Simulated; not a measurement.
An H-capped Sn nanowire along [110], 8 atoms a period besides the caps, off equilibrium:

```
CELL_PARAMETERS angstrom
     19.00000     0.00000     0.00000
      0.00000    21.50000     0.00000
      0.00000     0.00000     4.70226
ATOMIC_POSITIONS crystal
  Sn 0.37626 0.46134 0.00000
  Sn 0.37626 0.53866 0.50000
  Sn 0.50000 0.30669 0.50000
  Sn 0.50000 0.38401 0.00000
  Sn 0.50000 0.61599 0.50000
  Sn 0.50000 0.69331 0.00000
  Sn 0.62374 0.46134 0.00000
  Sn 0.62374 0.53866 0.50000
  H  0.30191 0.41488 0.00000
  H  0.30191 0.58512 0.50000
  H  0.42566 0.26023 0.50000
  H  0.57434 0.26023 0.50000
  H  0.57434 0.73977 0.00000
  H  0.42566 0.73977 0.00000
  H  0.69809 0.41488 0.00000
  H  0.69809 0.58512 0.50000
```

Computed with PBE (plane waves to 420 eV, PAW). Mesh 1×1×8. No spin polarisation. One-dimensional cell, images about 11 Å apart. An idealised model, cut from the bulk lattice. Values not marked SOC lack spin–orbit coupling. Fermi–Dirac width 0.02 eV.

### Question
What forces act on the atoms (eV/Å, in the order given)?

### Answer
| atom | Fx | Fy | Fz |
|---|---|---|---|
| Sn1 | 0.304 | 0.279 | 0.000 |
| Sn2 | 0.304 | -0.279 | 0.000 |
| Sn3 | 0.000 | 0.427 | 0.000 |
| Sn4 | 0.000 | -0.087 | 0.000 |
| Sn5 | 0.000 | 0.087 | 0.000 |
| Sn6 | 0.000 | -0.427 | 0.000 |
| Sn7 | -0.304 | 0.279 | 0.000 |
| Sn8 | -0.304 | -0.279 | 0.000 |
| H9 | -0.094 | -0.093 | 0.000 |
| H10 | -0.094 | 0.093 | 0.000 |
| H11 | 0.011 | -0.073 | 0.000 |
| H12 | -0.011 | -0.073 | 0.000 |
| H13 | -0.011 | 0.073 | 0.000 |
| H14 | 0.011 | 0.073 | 0.000 |
| H15 | 0.094 | -0.093 | 0.000 |
| H16 | 0.094 | 0.093 | 0.000 |
